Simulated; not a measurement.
## A series of runs on Cs₂KGaI₆ (Fm-3m, 10 atoms in the cell)

```
Cs2KGaI6
1.0
    0.00000     6.09446     6.09446
    6.09446     0.00000     6.09446
    6.09446     6.09446     0.00000
Cs K Ga I
2 1 1 6
Direct
  0.25000   0.25000   0.25000
  0.75000   0.75000   0.75000
  0.50000   0.50000   0.50000
  0.00000   0.00000   0.00000
  0.74910   0.25090   0.25090
  0.25090   0.74910   0.74910
  0.25090   0.74910   0.25090
  0.74910   0.25090   0.74910
  0.25090   0.25090   0.74910
  0.74910   0.74910   0.25090
```

Base run A: PBEsol, default PAW files made with PBE, self-consistent single point.

Its settings: basis.ecutwfc = 420 eV; kpoints.mp_grid.grid = 3 3 3; hamiltonian.xc = pbesol; hamiltonian.pseudopotentials = {kind: paw} (the program's default PAW files); scf.occupations.method = cold; scf.occupations.width = 0.05 eV.

The starting cell was generated: these elements placed on a structure prototype, without a prior relaxation; it need not be a known phase or ordering of this composition. In the base run, forces exceed 1 eV/Å. The program's pressure includes its estimate of the finite-basis (Pulay) stress. The run gives no clean gap (levels at the Fermi energy touch, overlap or are partly filled at this smearing), which alone does not show that the compound is a metal.

ΔF is the free energy per atom less that of run A. 

Runs:
- B: scf.algorithm: default → direct_min
- C: scf.eigensolver.kind: default (the program chose band_cg) → davidson
- D: basis.precision: default → f64
- E: scf.self_checks: default → high

```csv
run,ΔF (meV/atom),pressure (GPa),largest force (eV/Å),iterations
A,0.00,-0.84,1.496,7
B,0.00,-0.84,1.496,9
C,0.00,-0.84,1.496,8
D,0.00,-0.84,1.496,7
E,0.00,-0.84,1.496,7
```

Runs B, C, D, E reached the same state as A (within 1 meV/atom).

Keys are those of the program.
